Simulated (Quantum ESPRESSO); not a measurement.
# A self-consistent single point of ZnS (P6_3mc, 8 atoms in the cell) with Quantum ESPRESSO

Method: PBE, GBRV 1.5 ultrasoft (PBE) pseudopotentials (plane waves; Quantum ESPRESSO 7.5).

Input as run:

```fortran
&CONTROL
  calculation = 'scf'
  prefix = 'zns'
  outdir = './out'
  pseudo_dir = './'
  tprnfor = .true.
  tstress = .true.
/
&SYSTEM
  ibrav = 4
  celldm(1) = 7.03304053
  celldm(3) = 3.2693000550
  nat = 8
  ntyp = 2
  ecutwfc = 50
  ecutrho = 250
  occupations = 'smearing'
  smearing = 'fermi-dirac'
  degauss = 0.00147
/
&ELECTRONS
  conv_thr = 1.0e-11
  mixing_beta = 0.3
/
ATOMIC_SPECIES
Zn    65.3800  zn_pbe_v1.uspp.F.UPF
S     32.0600  s_pbe_v1.4.uspp.F.UPF
ATOMIC_POSITIONS {crystal}
Zn    0.66666667    0.33333333    0.74993000
Zn    0.33333333    0.66666667    0.24993000
Zn    0.00000000    0.00000000    0.50000000
Zn    0.00000000    0.00000000    0.00000000
S     0.66666667    0.33333333    0.93773000
S     0.33333333    0.66666667    0.43773000
S     0.00000000    0.00000000    0.68734000
S     0.00000000    0.00000000    0.18734000
K_POINTS {automatic}
8 8 3  0 0 0
```

Log, with long lists cut:

```
     G-vector sticks info
     --------------------
     sticks:   dense  smooth     PW     G-vecs:    dense   smooth      PW
     Sum         847     673    199                65785    46987    7441

     bravais-lattice index     =            4
     lattice parameter (alat)  =       7.0330  a.u.
     unit-cell volume          =     984.9513 (a.u.)^3
     number of atoms/cell      =            8
     number of atomic types    =            2
     number of electrons       =       104.00
     number of Kohn-Sham states=           62
     kinetic-energy cutoff     =      50.0000  Ry
     charge density cutoff     =     250.0000  Ry
     scf convergence threshold =      1.0E-11
     mixing beta               =       0.3000
     number of iterations used =            8  plain     mixing
     Exchange-correlation=  SLA  PW   PBX  PBC
                           (   1   4   3   4   0   0   0)

     crystal axes: (cart. coord. in units of alat)
               a(1) = (   1.000000   0.000000   0.000000 )
               a(2) = (  -0.500000   0.866025   0.000000 )
               a(3) = (   0.000000   0.000000   3.269300 )

     reciprocal axes: (cart. coord. in units 2 pi/alat)
               b(1) = (  1.000000  0.577350 -0.000000 )
               b(2) = (  0.000000  1.154701  0.000000 )
               b(3) = (  0.000000 -0.000000  0.305876 )

     ./zn_pbe_v1.uspp.F.UPF
     Pseudo is Ultrasoft, Zval = 20.0
     Using radial grid of  943 points,  6 beta functions with:
     Q(r) pseudized with  8 coefficients,  rinner =    1.100   1.100   1.100
                                                       1.100   1.100

     ./s_pbe_v1.4.uspp.F.UPF
     Pseudo is Ultrasoft + core correction, Zval =  6.0
     Using radial grid of  907 points,  6 beta functions with:
     Q(r) pseudized with  8 coefficients,  rinner =    1.300   1.300   1.300
                                                       1.300   1.300

     atomic species   valence    mass     pseudopotential
     Zn               20.00    65.38000     Zn( 1.00)
     S                 6.00    32.06000     S ( 1.00)

     12 Sym. Ops. (no inversion) found ( 6 have fractional translation)

   Cartesian axes

     site n.     atom                  positions (alat units)
         1        Zn     tau(   1) = (   0.5000000   0.2886751   2.4517462  )
         2        Zn     tau(   2) = (  -0.0000000   0.5773503   0.8170962  )
         3        Zn     tau(   3) = (   0.0000000   0.0000000   1.6346500  )
         4        Zn     tau(   4) = (   0.0000000   0.0000000   0.0000000  )
         5        S      tau(   5) = (   0.5000000   0.2886751   3.0657207  )
         6        S      tau(   6) = (  -0.0000000   0.5773503   1.4310707  )
         7        S      tau(   7) = (   0.0000000   0.0000000   2.2471207  )
         8        S      tau(   8) = (   0.0000000   0.0000000   0.6124707  )

     number of k points=    20  Fermi-Dirac smearing, width (Ry)=  0.0015
                       cart. coord. in units 2pi/alat
        k(    1) = (   0.0000000   0.0000000   0.0000000), wk =   0.0104167
        k(    2) = (   0.0000000   0.0000000   0.1019586), wk =   0.0208333
        k(    3) = (   0.0000000   0.1443376   0.0000000), wk =   0.0625000
   [... 17 lines left out ...]

     Dense  grid:    65785 G-vectors     FFT dimensions: (  36,  36, 120)

     Smooth grid:    46987 G-vectors     FFT dimensions: (  32,  32, 108)

     Initial potential from superposition of free atoms

     starting charge     103.9993, renormalised to     104.0000

     Self-consistent Calculation

     iteration #  1     ecut=    50.00 Ry     beta= 0.30
     Davidson diagonalization with overlap
     ethr =  1.00E-02,  avg # of iterations =  4.8

     Threshold (ethr) on eigenvalues was too large:
     Diagonalizing with lowered threshold

     Davidson diagonalization with overlap
     ethr =  4.07E-04,  avg # of iterations =  2.4

     total energy              =   -1943.01540469 Ry
     estimated scf accuracy    <       0.42156814 Ry

     iteration #  2     ecut=    50.00 Ry     beta= 0.30
     Davidson diagonalization with overlap
     ethr =  4.05E-04,  avg # of iterations =  2.9

     total energy              =   -1943.05495190 Ry
     estimated scf accuracy    <       0.06012036 Ry

     iteration #  3     ecut=    50.00 Ry     beta= 0.30
     Davidson diagonalization with overlap
     ethr =  5.78E-05,  avg # of iterations =  6.0

     total energy              =   -1943.05764032 Ry
     estimated scf accuracy    <       0.01313700 Ry

   [... 9 blocks of this kind left out ...]

     iteration # 13     ecut=    50.00 Ry     beta= 0.30
     Davidson diagonalization with overlap
     ethr =  1.74E-13,  avg # of iterations =  2.8

     total energy              =   -1943.05860945 Ry
     estimated scf accuracy    <          6.9E-11 Ry

     iteration # 14     ecut=    50.00 Ry     beta= 0.30
     Davidson diagonalization with overlap
     ethr =  1.00E-13,  avg # of iterations =  2.0

     End of self-consistent calculation

          k = 0.0000 0.0000 0.0000 (  5841 PWs)   bands (ev):

  -117.2215-117.2214-117.2134-117.2134 -71.3901 -71.3901 -71.3900 -71.3900
   -71.3889 -71.3889 -71.3825 -71.3823 -71.3816 -71.3816 -71.3815 -71.3815
    -5.8421  -5.3587  -5.3479  -4.7563   1.2182   1.2216   1.2261   1.2261
     1.2425   1.2718   1.2718   1.2982   1.2982   1.3409   1.3409   1.7915
     1.7915   1.8016   1.8016   1.8370   1.8370   1.8578   1.8578   1.9650
     2.1300   4.8593   4.8864   6.8950   6.8950   7.3550   7.3550   7.3672
     7.3672   7.8573   7.8953   7.8953  10.3901  11.2126  11.4800  11.7531
    14.1378  14.1378  14.2812  14.4593  14.8977  14.9893

          k = 0.0000 0.0000 0.1020 (  5848 PWs)   bands (ev):

  -117.2215-117.2215-117.2134-117.2134 -71.3901 -71.3901 -71.3901 -71.3901
   -71.3889 -71.3889 -71.3823 -71.3823 -71.3816 -71.3816 -71.3816 -71.3816
    -5.7813  -5.6083  -5.0718  -4.8448   1.2075   1.2156   1.2339   1.2339
     1.2540   1.2540   1.3151   1.3151   1.3328   1.3337   1.3337   1.5781
     1.7941   1.7941   1.7991   1.7991   1.8423   1.8423   1.8527   1.8527
     2.7722   3.7307   6.1019   6.9546   6.9546   7.1216   7.1216   7.2565
     7.6172   7.6172   7.8182   7.8182  10.8704  11.2726  11.3716  11.5710
    14.1812  14.2273  14.2273  14.2391  14.3953  14.3953

   [... 18 blocks of this kind left out ...]

     the Fermi energy is     9.0157 ev

!    total energy              =   -1943.05860945 Ry
     estimated scf accuracy    <          1.1E-12 Ry
     smearing contrib. (-TS)   =       0.00000000 Ry
     internal energy E=F+TS    =   -1943.05860945 Ry

     The total energy is F=E-TS. E is the sum of the following terms:
     one-electron contribution =   -1780.87243658 Ry
     hartree contribution      =     921.54015700 Ry
     xc contribution           =    -203.08302700 Ry
     ewald contribution        =    -880.64330286 Ry

     convergence has been achieved in  14 iterations

     Forces acting on atoms (cartesian axes, Ry/au):

     atom    1 type  1   force =     0.00000000    0.00000000    0.00069863
     atom    2 type  1   force =     0.00000000   -0.00000000    0.00069863
     atom    3 type  1   force =     0.00000000   -0.00000000    0.00075711
     atom    4 type  1   force =    -0.00000000    0.00000000    0.00075711
     atom    5 type  2   force =    -0.00000000   -0.00000000   -0.00085441
     atom    6 type  2   force =     0.00000000    0.00000000   -0.00085441
     atom    7 type  2   force =     0.00000000    0.00000000   -0.00060133
     atom    8 type  2   force =     0.00000000    0.00000000   -0.00060133

     Total force =     0.002075     Total SCF correction =     0.000001

          total   stress  (Ry/bohr**3)                   (kbar)     P=       84.90
   0.00057440   0.00000000   0.00000000           84.50        0.00        0.00
   0.00000000   0.00057440   0.00000000            0.00       84.50        0.00
   0.00000000   0.00000000   0.00058264            0.00        0.00       85.71

   JOB DONE.
```

The run converged in 14 iterations.

The starting cell comes from a database of computed structures (which also holds hypothetical and non-ambient phases and stackings), without a prior relaxation at this level. Its lattice was rescaled by a random factor within 2.5 % of one. With a pressure of about 8 GPa the cell is away from its equilibrium volume at this level.

Cost on one core of a shared machine: roughly 3 min.
